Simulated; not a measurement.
Y (hcp), pyramidal I {10-11} plane, cut in the gap of 2.31 Å, slip along 1/3<11-20>. One fault in a tilted periodic cell of 10 layers (13.832 Å high, held); atoms relax along the normal alone, which with the held height raises the peaks somewhat. Slip vector 3.653 Å long. k-points: Γ-centred 12×6×3 mesh; occupations: Fermi-Dirac, 0.10 eV; spin polarisation not allowed. Scalar-relativistic, no spin-orbit coupling.

Q: What is the computed shape of the fault-energy line (peak, inner minima, steepest slope) (unnamed code with PBE)?

A: 
highest fault energy on the line: 437 mJ/m² at 0.50 of the slip
inner minima (faults that can rest on this line): none on the points computed
steepest rise (ideal shear stress of rigid slip, from neighbouring points): 3.9 GPa
pressure of the held cell at the peak: 0.30 GPa
(fraction of slip, γ (mJ/m²)): (0.000, 0); (0.083, 49); (0.167, 163); (0.250, 282); (0.333, 370); (0.417, 421); (0.500, 437); (0.583, 421); (0.667, 370); (0.750, 282); (0.833, 163); (0.917, 49)
